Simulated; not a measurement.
GaN-ML on MoSe2 (MoSe2 trigonal-prismatic (1H); with Se of the lower layer towards Ga/N of the upper; facing Ga atop Se, held by symmetry; GaN-ML a predicted or substrate-bound sheet, here free; layers strained to one cell), space group P3m1.

```
CELL_PARAMETERS angstrom
      3.28228     0.00000     0.00000
     -1.64114     2.84254     0.00000
      0.00000     0.00000    24.69000
ATOMIC_POSITIONS crystal
  Se 0.66667 0.33333 0.36810
  Mo 0.33333 0.66667 0.43591
  Se 0.66667 0.33333 0.50362
  Ga 0.66667 0.33333 0.62927
  N  0.33333 0.66667 0.63054
```

Method: PBE+D3(BJ) (plane waves to 420 eV, PAW). Scalar-relativistic, without spin–orbit coupling; the runs are not spin-polarised; PBE gaps are too small against experiment. Its k-point mesh 12×12×1, Fermi–Dirac width 0.01 eV. A dipole correction is on.

List the levels next to the gap at Γ of this cell's own (folded) zone, from the top of the valence band (the table ends after a fixed count of bands, which can cut a degenerate set).


```
band  E − E_v (eV)
----  ------------
v4          -1.272
v3          -0.411
v2          -0.411
v1          -0.410
c1           2.272
c2           2.747
c3           2.747
c4           2.979
```
